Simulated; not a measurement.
Base system: an 8-atom supercell of GaAs in the zinc blende structure (space group F-43m, No. 216; a = 5.7456 Å) at its relaxed geometry.

(Cell as relaxed with PBE.)

Levels (PAW): PBE (420 eV, no spin-orbit coupling); r2SCAN (500 eV, scalar-relativistic without spin-orbit coupling).

Each level relaxes its own structure.

Modification: a neutral B on a Ga site, atoms relaxed at fixed cell, starting from a slightly rattled geometry.

```csv
quantity,PBE,r2SCAN
pressure,-6.6 GPa,-7.5 GPa
largest displacement of a host atom from its site in the perfect cell,0.22 Å,0.20 Å
```

PBE's pressure lies 0.9 GPa above r2SCAN's. Neither level is exact; r2SCAN is the comparison here, not a measurement.

In so small a cell the defect repeats every few ångströms: this is an ordered compound, not a dilute defect. Seeded moments were not kept for B on a Ga site.
